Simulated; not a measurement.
A structure of La(Sc,Lu)O3 alloy cell La8LuSc7O24 (GdFeO3-type perovskite start) off equilibrium:

```xyz
40
Lattice="-5.8686 -0.0018 -5.7332 5.8682 0.0042 -5.7328 -0.0044 -8.1798 -5.7313" Properties=species:S:1:pos:R:3 pbc="T T T"
La     3.2270    -6.1526   -11.3897
La    -2.7041    -6.1488   -11.3967
La     2.6366    -2.0218    -5.8074
La    -3.1690    -2.0315    -5.8008
La    -0.2840    -2.0161    -2.8369
La    -0.2723    -2.0411    -8.4917
La     0.2795    -6.1625    -8.6275
La     0.2673    -6.1349   -14.4385
Sc    -0.0053     0.0155    -5.7400
Sc     0.0051    -0.0142     0.0070
Sc     2.9363    -0.0038    -2.8784
Sc    -2.9365     0.0050    -2.8547
Sc     2.9318    -4.0872    -8.5986
Sc    -2.9366    -4.0902    -8.5987
Lu    -0.0026    -4.0878   -11.4651
Sc    -0.0023    -4.0893    -5.7321
O      1.7897    -4.5835   -10.2976
O     -4.1165    -4.5278   -10.3269
O      4.0739    -3.5910    -6.8995
O     -1.7567    -3.6525    -6.8706
O      1.1629    -3.6654    -7.4622
O     -4.6650    -3.5864    -7.4938
O      4.7008    -4.5089    -9.7348
O     -1.2082    -4.5941    -9.7037
O     -1.2103    -7.7092   -15.4998
O     -1.1887    -7.7548    -9.7510
O      1.2054    -0.4670    -7.4305
O      1.1842    -0.4238    -1.7133
O      4.1314    -0.4273    -6.8831
O     -1.7419    -0.4767    -6.9089
O      1.7323    -7.7471   -10.3139
O     -4.1312    -7.7037   -10.2886
O     -0.2786    -6.1760   -12.1024
O     -0.2135    -6.1331    -6.2900
O      0.2738    -2.0000   -10.8278
O      0.2090    -2.0455    -5.1743
O      3.1556    -2.0321    -9.1897
O     -2.6800    -2.0429    -9.2051
O      2.7081    -6.1422    -8.0074
O     -3.1932    -6.1375    -7.9924
```

Method: PBE (plane waves to 420 eV, PAW). Spin–orbit coupling is left out. Its k-point mesh 3×3×3, Fermi–Dirac width 0.01 eV.

Q: What forces act on the atoms (eV/Å, in the order given), and what is the pressure?

A: 
```tsv
atom	Fx	Fy	Fz
La1	-0.022	0.042	-0.026
La2	0.074	0.040	-0.015
La3	0.022	-0.042	0.026
La4	-0.073	-0.040	0.015
La5	0.031	-0.043	0.025
La6	-0.026	-0.004	-0.066
La7	-0.031	0.043	-0.025
La8	0.026	0.004	0.067
Sc9	-0.004	0.035	-0.024
Sc10	0.005	-0.034	0.024
Sc11	0.008	-0.025	0.018
Sc12	-0.008	0.025	-0.018
Sc13	0.000	0.000	0.000
Sc14	0.000	0.000	0.000
Lu15	0.001	-0.003	-0.001
Sc16	0.000	0.000	0.000
O17	0.183	0.027	0.186
O18	0.002	0.040	0.094
O19	-0.184	-0.025	-0.185
O20	-0.002	-0.040	-0.094
O21	0.035	-0.044	0.088
O22	0.090	-0.014	-0.102
O23	-0.035	0.044	-0.089
O24	-0.091	0.015	0.102
O25	0.029	-0.076	-0.069
O26	-0.024	-0.055	-0.064
O27	-0.029	0.076	0.069
O28	0.024	0.055	0.064
O29	-0.034	0.054	-0.092
O30	0.018	0.088	-0.046
O31	0.034	-0.055	0.092
O32	-0.018	-0.088	0.046
O33	0.073	-0.243	-0.055
O34	0.081	-0.019	0.003
O35	-0.074	0.244	0.055
O36	-0.081	0.019	-0.003
O37	-0.060	-0.018	0.022
O38	-0.100	0.003	0.013
O39	0.059	0.018	-0.022
O40	0.101	-0.003	-0.013
```

Pressure: -0.40 GPa.
